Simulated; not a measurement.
Take GeSe in the GeS type structure (space group Pnma, No. 62; a = 10.520 Å, b = 3.824 Å, c = 4.143 Å; layered, stacked along the Cartesian x axis) as the base.

Method: DFT with PBEsol-D3(BJ), PAW potentials and a 420 eV plane-wave cutoff, no spin-orbit coupling.

Before the change:

The width of the top valence band comes out as 1.97 eV and the smallest direct gap comes out as 0.61 eV. The gap character is indirect, Γ–Z (67 % along) → Γ–Z (17 % along).

It is then changed as follows: every lattice vector is stretched by 0.61 %; the atoms relax in the strained cell.

Problem. Estimate the effect on the mean gap deformation potential ΔEg/Δln V (Eg is the indirect gap), width of the top valence band, energy relative to the base, smallest direct gap and gap character.

Solution. The mean gap deformation potential ΔEg/Δln V comes out as +5.4 eV (indirect gap 0.11 eV → 0.21 eV); the width of the top valence band falls by 0.064 eV (1.97 eV → 1.90 eV); the energy grows by 0.6 meV/atom; the smallest direct gap is still 0.61 eV; the gap character stays indirect, Γ–Z (67 % along) → Γ–Z (17 % along).

No phonon test of stability was made.
